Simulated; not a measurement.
HgSe in the zinc blende type, held in plane at the (110) lattices named and relaxed along the normal. Left out are strains over 5 % and unequal in-plane strains.

Values marked by level come from PBE (plane waves to 420 eV, PAW); PBE with spin-orbit coupling (plane waves to 420 eV, PAW); HSE06 (plane waves to 420 eV, PAW); HSE06 with spin-orbit coupling (plane waves to 420 eV, PAW). Geometries and values that name no level are of the first. Values not marked SOC have no spin–orbit coupling. HSE06 ran on meshes of its own (5×4×5, 4×3×4, 5×4×4, 5×3×5 and others); its edges and gaps are taken over the mesh and over extra points off it, mostly where PBE has its edges.

```csv
in-plane lattice of,in-plane strain (%),strain along the normal (%)
HgS,-4.280,4.25
MgSe,-4.240,4.17
CuI,-2.880,withheld
CdSe,-1.020,0.99
MgTe,3.990,-3.37
```

Problem. Fit y = a + b x to the rows shown by least squares, with x the second column and y the third, and predict the withheld row.

Solution. The fit gives a = 0.232 and b = -0.921, with a root-mean-square miss of 0.106 on the rows shown. At x = -2.880 it predicts 2.88; the run gives 2.83, a miss of +0.05.
